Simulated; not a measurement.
Consider the following.

```
PbTe
1.0
    0.13832     3.30778     3.30778
    3.30778     0.13832     3.30778
    3.30778     3.30778     0.13832
Te Pb
1 1
Direct
  0.00000   0.00000   0.00000
  0.50000   0.50000   0.50000
```

These are PBEsol with spin-orbit coupling, rigid bands (plane waves, PAW) values and carry that method's errors. Condition of this run: uniaxial stress along [111] of -2 GPa (compression positive) (the target of the relaxation). How the cell was made: cell and atoms relaxed with PBEsol, then loaded as said. The cell keeps inversion symmetry: a polar shift of the atoms along [111], which could open a gap, isn't included.

### Question
Is this a good metal at this level?

### Answer
No. No gap is resolved, and few carriers conduct, as in a semimetal or a zero-gap semiconductor. N(E_F) = 0.071 states/eV a cell at 300 K and the Drude plasma energy along each Cartesian axis is 0.78 eV, several times under that of a simple or noble metal.
